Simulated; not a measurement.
```
CELL_PARAMETERS angstrom
      2.44975     0.00000     0.00000
      0.00000     3.46447     0.00000
      1.22487     1.73223     1.26897
ATOMIC_POSITIONS crystal
  C  0.00000 0.50075 0.00000
  C  0.50000 0.24925 0.00000
```

No spin polarisation.

Calculations: Kohn–Sham DFT with the PBE functional, run with PAW and 420 eV plane waves, spin-orbit coupling left out, earlier PAW set. k-mesh 16×16×16 (Γ-centred); smearing 0.05 eV (Fermi–Dirac).

Q: Predict the band gap and gap character.

A: 
```json
{
 "band_gap": "3.66 eV",
 "gap_character": "indirect, Γ → Γ–X (87 % along)"
}
```

The cells carry an imposed strain or load. Stability against distortions was not tested. The cell was made from C in the diamond structure (space group Fd-3m, No. 227) by this change: biaxial strain −3.00 %, plane normal [110], relaxed out of plane.
